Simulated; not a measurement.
Input:

```yaml
crystal:
  lattice:
    - [3.46966, 0.00000, 0.00000]
    - [0.00000, 4.10548, 0.00000]
    - [0.00000, 0.00000, 5.87606]
  atoms:
    - { symbol: Ca, position: [0.00000, 0.14699, 0.70312] }
    - { symbol: Ca, position: [0.00000, 0.85301, 0.20312] }
    - { symbol: F, position: [0.50000, 0.08973, 0.97781] }
    - { symbol: F, position: [0.50000, 0.91027, 0.47781] }
    - { symbol: F, position: [0.00000, 0.63717, 0.85208] }
    - { symbol: F, position: [0.00000, 0.36283, 0.35208] }
```

No spin polarisation.

Hole doping at 3.0×10^21 cm⁻³ (0.251 per cell), with a uniform compensating background at fixed cell and a 300 K Fermi–Dirac width.

The values are results of PBEsol, spin-orbit coupling left out, not measurements. Settings: 13×11×8 k-points, 0.0259 eV Fermi–Dirac smearing.

Task: Predict the Fermi level from band edge, gap between the host's bands and gap character.

Result: Fermi level relative to the doped band's edge (positive inside the band; to 0.05 eV): +0.15 eV
Gap between the host's bands: 6.60 eV
Gap character: indirect, S → Γ

Carriers are added with a uniform compensating background; total energy and stress of such cells depend on the potential's zero and are not compared; many-body gap narrowing is missing at this level. Whether these cells are dynamically stable was not tested. The cell was made from CaF2 (space group Pmc2_1, No. 26; a cell from a computed database, its experimental status unchecked) by this change: holes 3.0×10^21 cm⁻³.
